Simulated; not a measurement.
Start of a relaxation of Ag-slab on HfN(111), Hf-ended-slab (a run towards one local minimum of the spacing) (layers strained to one cell):

```xyz
37
Lattice="5.4954 0.0000 0.0000 -2.7477 4.7591 0.0000 0.0000 0.0000 35.6060" Properties=species:S:1:pos:R:3 pbc="T T T"
Hf     0.9159     1.5864     9.0000
Hf     0.9159     4.7591     9.0000
Hf    -1.8318     3.1728     9.0000
N     -0.9159     4.7591    10.3048
N      1.8318     3.1728    10.3048
N     -0.9159     1.5864    10.3048
Hf     0.0000     0.0000    11.6096
Hf     0.0000     3.1728    11.6096
Hf     2.7477     1.5864    11.6096
N      0.9159     1.5864    12.9144
N      0.9159     4.7591    12.9144
N     -1.8318     3.1728    12.9144
Hf    -0.9159     4.7591    14.2192
Hf     1.8318     3.1728    14.2192
Hf    -0.9159     1.5864    14.2192
N      0.0000     0.0000    15.5240
N      0.0000     3.1728    15.5240
N      2.7477     1.5864    15.5240
Hf     0.9159     1.5864    16.8288
Hf     0.9159     4.7591    16.8288
Hf    -1.8318     3.1728    16.8288
Ag     0.0000     0.0000    19.5570
Ag    -1.3738     2.3796    19.5570
Ag     2.7477     0.0000    19.5570
Ag     1.3738     2.3796    19.5570
Ag     2.7477     3.1728    21.9068
Ag     4.1215     0.7932    21.9068
Ag     0.0000     3.1728    21.9068
Ag     1.3738     0.7932    21.9068
Ag     1.3738     3.9659    24.2567
Ag     2.7477     1.5864    24.2567
Ag    -1.3738     3.9659    24.2567
Ag     0.0000     1.5864    24.2567
Ag     0.0000     0.0000    26.6065
Ag    -1.3738     2.3796    26.6065
Ag     2.7477     0.0000    26.6065
Ag     1.3738     2.3796    26.6065
```

Computed with PBE+D3(BJ) (plane waves to 420 eV, PAW). Scalar-relativistic, without spin–orbit coupling. Its k-point mesh 7×7×1, Fermi–Dirac width 0.05 eV. A dipole correction is on.

Held fixed: the whole cell; x and y of atoms 30, 31, 32, 33, 34, 35, 36, 37 are held; free forces relaxed under 0.02 eV/Å.

Task: What does it relax into, and how much energy is released?

Result: The energy falls by 0.787 eV, and the end has space group P3, which the start had and the run cannot lower; the largest move of an atom within the cell is 0.343 Å (Ag22).

```xyz
37
Lattice="5.4954 0.0000 0.0000 -2.7477 4.7591 0.0000 0.0000 0.0000 35.6060" Properties=species:S:1:pos:R:3 pbc="T T T"
Hf     0.9159     1.5863     9.0359
Hf     0.9159     4.7592     9.0359
Hf    -1.8318     3.1728     9.0359
N     -0.9155     4.7591    10.3369
N      1.8316     3.1724    10.3369
N     -0.9161     1.5867    10.3369
Hf     0.0000     0.0000    11.5899
Hf     0.0000     3.1728    11.5875
Hf     2.7477     1.5864    11.5879
N      0.9150     1.5854    12.9449
N      0.9172     4.7589    12.9449
N     -1.8322     3.1740    12.9449
Hf    -0.9111     4.7592    14.2976
Hf     1.8294     3.1686    14.2976
Hf    -0.9183     1.5905    14.2976
N      0.0000     0.0000    15.5289
N      0.0000     3.1728    15.5623
N      2.7477     1.5864    15.5622
Hf     0.9028     1.5638    16.8414
Hf     0.9420     4.7591    16.8414
Hf    -1.8448     3.1954    16.8414
Ag     0.0000     0.0000    19.2137
Ag    -1.3229     2.2946    19.4006
Ag     2.6486    -0.0016    19.4006
Ag     1.4220     2.4662    19.4006
Ag     2.7537     3.1805    21.8116
Ag     4.1252     0.7841    21.8116
Ag     0.0000     3.1728    21.8440
Ag     1.3641     0.7945    21.8116
Ag     1.3738     3.9659    24.2688
Ag     2.7477     1.5864    24.2535
Ag    -1.3738     3.9659    24.2688
Ag     0.0000     1.5864    24.2688
Ag     0.0000     0.0000    26.7489
Ag    -1.3738     2.3796    26.7395
Ag     2.7477     0.0000    26.7395
Ag     1.3738     2.3796    26.7395
```
